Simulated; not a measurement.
A structure of fcc Pb (1 1 0) on antifluorite Mg2Si (1 1 0) (film strained to the substrate, started from cuts of the bulks and a machine-learned relaxation; slabs Mg24Si12 and Pb18, which can lie off the formulas) off equilibrium:

```yaml
crystal:
  lattice:
    - [8.99896, 0.00000, 0.04344]
    - [0.00000, 6.36323, -0.01438]
    - [3.50032, -3.23833, 24.02440]
  atoms:
    - { symbol: Mg, position: [0.83497, 0.82299, 0.13190] }
    - { symbol: Mg, position: [0.33643, 0.84163, 0.13375] }
    - { symbol: Mg, position: [0.12019, 0.77719, 0.03690] }
    - { symbol: Mg, position: [0.63339, 0.78613, 0.03412] }
    - { symbol: Mg, position: [0.13833, 0.28913, 0.03968] }
    - { symbol: Mg, position: [0.61428, 0.28073, 0.03594] }
    - { symbol: Mg, position: [0.83491, 0.32251, 0.13186] }
    - { symbol: Mg, position: [0.33903, 0.33950, 0.13407] }
    - { symbol: Mg, position: [0.25841, 0.92442, 0.31997] }
    - { symbol: Mg, position: [0.75751, 0.92384, 0.32250] }
    - { symbol: Mg, position: [0.55006, 0.86981, 0.22571] }
    - { symbol: Mg, position: [0.04416, 0.87157, 0.22575] }
    - { symbol: Mg, position: [0.54682, 0.37136, 0.22723] }
    - { symbol: Mg, position: [0.04926, 0.37190, 0.22612] }
    - { symbol: Mg, position: [0.25731, 0.42473, 0.32262] }
    - { symbol: Mg, position: [0.76172, 0.42218, 0.31947] }
    - { symbol: Mg, position: [0.68623, 0.02754, 0.50676] }
    - { symbol: Mg, position: [0.16821, 0.01261, 0.51732] }
    - { symbol: Mg, position: [0.97494, 0.97363, 0.41508] }
    - { symbol: Mg, position: [0.46449, 0.96878, 0.41539] }
    - { symbol: Mg, position: [0.96342, 0.47375, 0.41428] }
    - { symbol: Mg, position: [0.47933, 0.46920, 0.41244] }
    - { symbol: Mg, position: [0.67541, 0.52090, 0.51289] }
    - { symbol: Mg, position: [0.19142, 0.50256, 0.50044] }
    - { symbol: Si, position: [0.58600, 0.08022, 0.13370] }
    - { symbol: Si, position: [0.08581, 0.07978, 0.13451] }
    - { symbol: Si, position: [0.87202, 0.52137, 0.04159] }
    - { symbol: Si, position: [0.37580, 0.54764, 0.04406] }
    - { symbol: Si, position: [0.00851, 0.17181, 0.31999] }
    - { symbol: Si, position: [0.50937, 0.17038, 0.31973] }
    - { symbol: Si, position: [0.29665, 0.62750, 0.22834] }
    - { symbol: Si, position: [0.79693, 0.62430, 0.22736] }
    - { symbol: Si, position: [0.43267, 0.26500, 0.50405] }
    - { symbol: Si, position: [0.93492, 0.27403, 0.50503] }
    - { symbol: Si, position: [0.72035, 0.72171, 0.41416] }
    - { symbol: Si, position: [0.22088, 0.72451, 0.41369] }
    - { symbol: Pb, position: [0.03756, 0.08349, 0.66563] }
    - { symbol: Pb, position: [0.39656, 0.64054, 0.65683] }
    - { symbol: Pb, position: [0.70186, 0.35015, 0.64254] }
    - { symbol: Pb, position: [0.05639, 0.54755, 0.61907] }
    - { symbol: Pb, position: [0.39247, 0.08084, 0.60484] }
    - { symbol: Pb, position: [0.76175, 0.84026, 0.60852] }
    - { symbol: Pb, position: [0.66257, 0.49957, 0.78614] }
    - { symbol: Pb, position: [0.97585, 0.14719, 0.81059] }
    - { symbol: Pb, position: [0.32777, 0.82757, 0.79899] }
    - { symbol: Pb, position: [0.67116, 0.97783, 0.74726] }
    - { symbol: Pb, position: [0.02370, 0.62718, 0.75354] }
    - { symbol: Pb, position: [0.33609, 0.29680, 0.75565] }
    - { symbol: Pb, position: [0.28757, 0.94883, 0.93405] }
    - { symbol: Pb, position: [0.52741, 0.51884, 0.92915] }
    - { symbol: Pb, position: [0.91186, 0.07581, 0.97183] }
    - { symbol: Pb, position: [0.19629, 0.40406, 0.90109] }
    - { symbol: Pb, position: [0.63906, 0.02164, 0.89615] }
    - { symbol: Pb, position: [0.89119, 0.62535, 0.89041] }
```

The numbers are results of PBE (plane waves to 420 eV, PAW), not measurements. No spin–orbit coupling; the runs are not spin-polarised. Its k-point mesh 3×4×1, Fermi–Dirac width 0.05 eV.

What forces act on the atoms (eV/Å, in the order given), and what is the pressure?


```json
[
 {"atom": "Mg1", "Fx": "0.006", "Fy": "0.054", "Fz": "0.163"},
 {"atom": "Mg2", "Fx": "0.028", "Fy": "-0.020", "Fz": "0.056"},
 {"atom": "Mg3", "Fx": "0.020", "Fy": "-0.093", "Fz": "0.178"},
 {"atom": "Mg4", "Fx": "0.037", "Fy": "-0.053", "Fz": "0.239"},
 {"atom": "Mg5", "Fx": "0.087", "Fy": "0.100", "Fz": "0.203"},
 {"atom": "Mg6", "Fx": "-0.082", "Fy": "0.136", "Fz": "0.206"},
 {"atom": "Mg7", "Fx": "0.034", "Fy": "-0.011", "Fz": "0.213"},
 {"atom": "Mg8", "Fx": "0.022", "Fy": "-0.144", "Fz": "0.044"},
 {"atom": "Mg9", "Fx": "0.024", "Fy": "0.075", "Fz": "-0.027"},
 {"atom": "Mg10", "Fx": "0.003", "Fy": "0.027", "Fz": "-0.138"},
 {"atom": "Mg11", "Fx": "-0.027", "Fy": "0.019", "Fz": "0.097"},
 {"atom": "Mg12", "Fx": "0.063", "Fy": "0.012", "Fz": "0.123"},
 {"atom": "Mg13", "Fx": "0.019", "Fy": "0.118", "Fz": "0.044"},
 {"atom": "Mg14", "Fx": "-0.033", "Fy": "0.092", "Fz": "0.104"},
 {"atom": "Mg15", "Fx": "0.002", "Fy": "-0.117", "Fz": "-0.128"},
 {"atom": "Mg16", "Fx": "-0.056", "Fy": "-0.032", "Fz": "0.018"},
 {"atom": "Mg17", "Fx": "0.073", "Fy": "0.100", "Fz": "-0.213"},
 {"atom": "Mg18", "Fx": "-0.162", "Fy": "0.185", "Fz": "-0.264"},
 {"atom": "Mg19", "Fx": "-0.075", "Fy": "-0.001", "Fz": "-0.084"},
 {"atom": "Mg20", "Fx": "0.099", "Fy": "0.004", "Fz": "-0.149"},
 {"atom": "Mg21", "Fx": "0.119", "Fy": "0.005", "Fz": "-0.059"},
 {"atom": "Mg22", "Fx": "-0.079", "Fy": "0.038", "Fz": "-0.078"},
 {"atom": "Mg23", "Fx": "0.019", "Fy": "-0.050", "Fz": "-0.204"},
 {"atom": "Mg24", "Fx": "-0.033", "Fy": "-0.098", "Fz": "-0.152"},
 {"atom": "Si25", "Fx": "0.053", "Fy": "-0.081", "Fz": "-0.361"},
 {"atom": "Si26", "Fx": "-0.013", "Fy": "-0.031", "Fz": "-0.416"},
 {"atom": "Si27", "Fx": "0.096", "Fy": "0.133", "Fz": "-0.480"},
 {"atom": "Si28", "Fx": "-0.116", "Fy": "-0.052", "Fz": "-0.141"},
 {"atom": "Si29", "Fx": "0.037", "Fy": "-0.015", "Fz": "0.017"},
 {"atom": "Si30", "Fx": "-0.015", "Fy": "0.022", "Fz": "0.032"},
 {"atom": "Si31", "Fx": "-0.008", "Fy": "-0.014", "Fz": "-0.085"},
 {"atom": "Si32", "Fx": "0.026", "Fy": "0.014", "Fz": "-0.056"},
 {"atom": "Si33", "Fx": "0.089", "Fy": "0.045", "Fz": "0.090"},
 {"atom": "Si34", "Fx": "-0.050", "Fy": "-0.086", "Fz": "0.439"},
 {"atom": "Si35", "Fx": "-0.044", "Fy": "-0.010", "Fz": "0.226"},
 {"atom": "Si36", "Fx": "-0.008", "Fy": "-0.077", "Fz": "0.319"},
 {"atom": "Pb37", "Fx": "0.029", "Fy": "0.099", "Fz": "0.253"},
 {"atom": "Pb38", "Fx": "0.047", "Fy": "-0.209", "Fz": "0.086"},
 {"atom": "Pb39", "Fx": "0.230", "Fy": "0.006", "Fz": "0.207"},
 {"atom": "Pb40", "Fx": "-0.074", "Fy": "-0.034", "Fz": "-0.140"},
 {"atom": "Pb41", "Fx": "0.114", "Fy": "0.324", "Fz": "0.210"},
 {"atom": "Pb42", "Fx": "-0.174", "Fy": "-0.091", "Fz": "0.100"},
 {"atom": "Pb43", "Fx": "-0.041", "Fy": "-0.130", "Fz": "0.013"},
 {"atom": "Pb44", "Fx": "-0.016", "Fy": "-0.012", "Fz": "0.010"},
 {"atom": "Pb45", "Fx": "0.013", "Fy": "-0.024", "Fz": "0.142"},
 {"atom": "Pb46", "Fx": "0.054", "Fy": "-0.033", "Fz": "-0.202"},
 {"atom": "Pb47", "Fx": "-0.091", "Fy": "-0.009", "Fz": "-0.096"},
 {"atom": "Pb48", "Fx": "-0.072", "Fy": "-0.004", "Fz": "-0.042"},
 {"atom": "Pb49", "Fx": "0.011", "Fy": "-0.179", "Fz": "0.029"},
 {"atom": "Pb50", "Fx": "-0.069", "Fy": "0.035", "Fz": "-0.156"},
 {"atom": "Pb51", "Fx": "-0.010", "Fy": "0.222", "Fz": "-0.043"},
 {"atom": "Pb52", "Fx": "0.161", "Fy": "-0.040", "Fz": "-0.207"},
 {"atom": "Pb53", "Fx": "-0.029", "Fy": "0.002", "Fz": "-0.014"},
 {"atom": "Pb54", "Fx": "-0.234", "Fy": "-0.116", "Fz": "0.075"}
]
```

Pressure: 0.33 GPa.
